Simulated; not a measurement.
A 32-atom cell of (B,Al)N started in the wurtzite structure, site fractions B 0.500, Al 0.500, short-range order -0.25 in the first shell of the mixed sites (0 is random, a negative value favours unlike neighbours), space group P1 at the end. The mixed sublattice has 16 sites.

The mixing enthalpy is taken against the end members in the wurtzite type (which need not be the stable form of BN), relaxed in the same cell and mesh.

Level of theory: PBE (plane waves to 420 eV, PAW). Scalar-relativistic, without spin–orbit coupling; PBE gaps are too small against experiment. Its k-point mesh 4×4×2, Fermi–Dirac width 0.01 eV.

```json
[
 {"cell": "BN", "energy at zero smearing (eV)": "-8675.862"},
 {"cell": "AlN", "energy at zero smearing (eV)": "-14788.063"},
 {"cell": "AlBN2", "energy at zero smearing (eV)": "-11723.160"}
]
```

Work out the mixing enthalpy per mixed site and the interaction parameter Ω of a regular solution.

With x = 8/16 of the second end member, ΔH = [-11723.160 − 8/16 × (-8675.862) − 8/16 × (-14788.063)] / 16 = 550 meV against the separate end members. Ω = ΔH / x(1 − x) = 2201 meV.
